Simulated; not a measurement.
Si (Fd-3m), the program with PBEsol with spin-orbit coupling, rigid bands: Condition of this run: hydrostatic pressure -2 GPa (the target of the relaxation). band gap 0.49 eV, N_c = 2.98e19 cm⁻³ and N_v = 2.13e19 cm⁻³ at 300 K, conductivity masses of 0.285 mₑ (electrons) and 0.356 mₑ (holes). Take k_BT = 0.02585 eV.

**Question.** What thermal injection velocity √(2k_BT/πm) limits a ballistic channel?

**Answer.** 1.01e7 cm/s for electrons and 9.02e6 cm/s for holes, a ratio of √(m_h/m_e) = 1.12, for dilute carriers.

**Question.** Find the intrinsic carrier density and the intrinsic Fermi level.

**Answer.** n_i = √(N_c N_v) exp(−E_g/2k_BT) = 2.52e19 × exp(−9.48) = 1.9e15 cm⁻³. The level lies (k_BT/2) ln(N_v/N_c) = -4 meV from mid-gap (positive towards the conduction band). Each 0.1 eV added to the gap lowers n_i by a factor of 6.9.

**Question.** What built-in voltage has an abrupt junction with N_A = 1e17 and N_D = 1e18 cm⁻³, all dopants ionised?

**Answer.** V_bi = E_g/e − (k_BT/e) ln(N_c N_v/(N_A N_D)) = 0.49 − 0.02585 × 8.76 = 0.26 V. It follows the computed gap one for one.

Rigid, parabolic bands with the computed gap. PBEsol strongly underestimates silicon's gap, so this n_i is orders of magnitude too high and this V_bi far too low for real silicon; masses take one relaxation time for all states.
